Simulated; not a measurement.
A computed series for HfC: response to strain

Take HfC in the rock salt structure (space group Fm-3m, No. 225; relaxed with 0.1 eV smearing) as the base.

```
CELL_PARAMETERS angstrom
      0.00000     2.32565     2.32565
      2.32565     0.00000     2.32565
      2.32565     2.32565     0.00000
ATOMIC_POSITIONS crystal
  Hf 0.00000 0.00000 0.00000
  C  0.50000 0.50000 0.50000
```

Cartesian axes are those of the cell as printed.

Strains are applied to the cell and any free atomic positions relax.

Method: PBE (PAW, no spin-orbit coupling).

Notes on the quantities. energy relative to the base: free energy F.

```tsv
uniaxial strain ε_zz (%)	energy relative to the base (meV/atom)
-3	19.7
-2.5	13.4
-2	?
-1.5	4.7
-1	2.0
-0.5	0.5
0	0.0
```

**Question.** Fit ΔE = Aε² + Bε³ (ε in %) to the rows shown and predict the withheld row.

**Answer.** Least squares on the printed values gives A = 1.95 and B = -0.079 meV/atom (largest residual 0.0 meV/atom); this predicts 8.4 meV/atom, and the run gives 8.4 meV/atom, in agreement.

Stability against distortions was not tested. The final runs are not spin-polarised.
